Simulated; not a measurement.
The reference is AlAs in the zinc blende structure (space group F-43m, No. 216; a = 5.6747 Å). Axes: x, y, z lie along the cube axes.

Now apply this change: tensor shear ε_yz = −0.72 % (engineering shear γ = -0.0144); the atoms relax in the strained cell.

Levels (PAW): PBEsol (420 eV, scalar-relativistic without spin-orbit coupling); HSE06 (420 eV, no spin-orbit coupling).

The geometry is relaxed with PBEsol.

- PBEsol band gap: 1.27 eV

With HSE06 at the same geometry, the band gap increases by 0.74 eV (1.27 eV → 2.01 eV).

Single points use the geometry relaxed with PBEsol. The hybrid gap comes from the SCF mesh plus the semilocal run's edge points and a few special points and is an upper bound. No phonon test of stability was made.
